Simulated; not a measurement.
Consider SnS₂ in the CdI2 type structure (space group P-3m1, No. 164; a = 3.626 Å, c = 5.573 Å; layered, stacked along the Cartesian z axis).

Modification: a free-standing slab of 2 layers (6 atoms, 3 a layer) is cut normal to the stacking axis, with 15 Å of vacuum and the in-plane cell relaxed.

Levels (PAW): PBEsol-D3(BJ) (420 eV, without spin-orbit coupling); r2SCAN (500 eV, without spin-orbit coupling).

The geometry is relaxed with PBEsol-D3(BJ).

| Item | Result |
|---|---|
| PBEsol-D3(BJ) lowest conduction level above the VBM at special points | M 1.44 eV; K 2.14 eV; Γ 2.23 eV |
| PBEsol-D3(BJ) smallest direct gap | 1.69 eV |
| PBEsol-D3(BJ) width of the top valence band | 0.45 eV |

Question: What does r2SCAN give at this geometry for the lowest conduction level above the VBM at special points, smallest direct gap and width of the top valence band?

Answer: The lowest conduction level above the VBM at special points goes from M 1.44 eV; K 2.14 eV; Γ 2.23 eV to M 1.85 eV; K 2.54 eV; Γ 2.80 eV; the smallest direct gap increases by 0.426 eV (1.69 eV → 2.11 eV); the width of the top valence band is still 0.45 eV.

Single points use the geometry relaxed with PBEsol-D3(BJ). Stability against distortions was not tested.
